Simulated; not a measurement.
An armchair MoS2 nanoribbon, N = 12, bare edges, off equilibrium:

```
CELL_PARAMETERS angstrom
     28.50000     0.00000     0.00000
      0.00000    14.50000     0.00000
      0.00000     0.00000     5.50792
ATOMIC_POSITIONS crystal
  S  0.19316 0.39264 0.66667
  Mo 0.19316 0.50000 0.33333
  S  0.19316 0.60736 0.66667
  S  0.24895 0.39264 0.16667
  Mo 0.24895 0.50000 0.83333
  S  0.24895 0.60736 0.16667
  S  0.30474 0.39264 0.66667
  Mo 0.30474 0.50000 0.33333
  S  0.30474 0.60736 0.66667
  S  0.36053 0.39264 0.16667
  Mo 0.36053 0.50000 0.83333
  S  0.36053 0.60736 0.16667
  S  0.41632 0.39264 0.66667
  Mo 0.41632 0.50000 0.33333
  S  0.41632 0.60736 0.66667
  S  0.47211 0.39264 0.16667
  Mo 0.47211 0.50000 0.83333
  S  0.47211 0.60736 0.16667
  S  0.52789 0.39264 0.66667
  Mo 0.52789 0.50000 0.33333
  S  0.52789 0.60736 0.66667
  S  0.58368 0.39264 0.16667
  Mo 0.58368 0.50000 0.83333
  S  0.58368 0.60736 0.16667
  S  0.63947 0.39264 0.66667
  Mo 0.63947 0.50000 0.33333
  S  0.63947 0.60736 0.66667
  S  0.69526 0.39264 0.16667
  Mo 0.69526 0.50000 0.83333
  S  0.69526 0.60736 0.16667
  S  0.75105 0.39264 0.66667
  Mo 0.75105 0.50000 0.33333
  S  0.75105 0.60736 0.66667
  S  0.80684 0.39264 0.16667
  Mo 0.80684 0.50000 0.83333
  S  0.80684 0.60736 0.16667
```

The numbers are results of PBE (plane waves to 420 eV, PAW), not measurements. Mesh 1×1×6. No spin polarisation, so a magnetic state wasn't tested. It repeats along c; a and b span vacuum. An idealised model, cut from the flat sheet. Values not marked SOC lack spin–orbit coupling. Fermi–Dirac width 0.02 eV.

### Question
What forces act on the atoms (eV/Å, in the order given)?

### Answer
```json
[
 {"atom": "S1", "Fx": "-0.416", "Fy": "0.646", "Fz": "-0.854"},
 {"atom": "Mo2", "Fx": "1.867", "Fy": "0.000", "Fz": "1.554"},
 {"atom": "S3", "Fx": "-0.416", "Fy": "-0.646", "Fz": "-0.854"},
 {"atom": "S4", "Fx": "-0.499", "Fy": "0.221", "Fz": "-0.051"},
 {"atom": "Mo5", "Fx": "-0.446", "Fy": "0.000", "Fz": "0.405"},
 {"atom": "S6", "Fx": "-0.499", "Fy": "-0.221", "Fz": "-0.051"},
 {"atom": "S7", "Fx": "0.072", "Fy": "-0.113", "Fz": "0.014"},
 {"atom": "Mo8", "Fx": "0.098", "Fy": "0.000", "Fz": "-0.163"},
 {"atom": "S9", "Fx": "0.072", "Fy": "0.113", "Fz": "0.014"},
 {"atom": "S10", "Fx": "-0.031", "Fy": "-0.139", "Fz": "0.033"},
 {"atom": "Mo11", "Fx": "0.080", "Fy": "0.000", "Fz": "-0.124"},
 {"atom": "S12", "Fx": "-0.031", "Fy": "0.139", "Fz": "0.033"},
 {"atom": "S13", "Fx": "0.003", "Fy": "-0.149", "Fz": "0.004"},
 {"atom": "Mo14", "Fx": "-0.037", "Fy": "0.000", "Fz": "0.044"},
 {"atom": "S15", "Fx": "0.003", "Fy": "0.149", "Fz": "0.004"},
 {"atom": "S16", "Fx": "-0.003", "Fy": "-0.146", "Fz": "-0.003"},
 {"atom": "Mo17", "Fx": "0.015", "Fy": "0.000", "Fz": "-0.005"},
 {"atom": "S18", "Fx": "-0.003", "Fy": "0.146", "Fz": "-0.003"},
 {"atom": "S19", "Fx": "0.003", "Fy": "-0.146", "Fz": "-0.003"},
 {"atom": "Mo20", "Fx": "-0.015", "Fy": "0.000", "Fz": "-0.005"},
 {"atom": "S21", "Fx": "0.003", "Fy": "0.146", "Fz": "-0.003"},
 {"atom": "S22", "Fx": "-0.003", "Fy": "-0.149", "Fz": "0.004"},
 {"atom": "Mo23", "Fx": "0.037", "Fy": "0.000", "Fz": "0.044"},
 {"atom": "S24", "Fx": "-0.003", "Fy": "0.149", "Fz": "0.004"},
 {"atom": "S25", "Fx": "0.031", "Fy": "-0.139", "Fz": "0.033"},
 {"atom": "Mo26", "Fx": "-0.080", "Fy": "0.000", "Fz": "-0.124"},
 {"atom": "S27", "Fx": "0.031", "Fy": "0.139", "Fz": "0.033"},
 {"atom": "S28", "Fx": "-0.072", "Fy": "-0.113", "Fz": "0.014"},
 {"atom": "Mo29", "Fx": "-0.098", "Fy": "0.000", "Fz": "-0.163"},
 {"atom": "S30", "Fx": "-0.072", "Fy": "0.113", "Fz": "0.014"},
 {"atom": "S31", "Fx": "0.499", "Fy": "0.221", "Fz": "-0.051"},
 {"atom": "Mo32", "Fx": "0.446", "Fy": "0.000", "Fz": "0.405"},
 {"atom": "S33", "Fx": "0.499", "Fy": "-0.221", "Fz": "-0.051"},
 {"atom": "S34", "Fx": "0.416", "Fy": "0.646", "Fz": "-0.854"},
 {"atom": "Mo35", "Fx": "-1.867", "Fy": "0.000", "Fz": "1.554"},
 {"atom": "S36", "Fx": "0.416", "Fy": "-0.646", "Fz": "-0.854"}
]
```
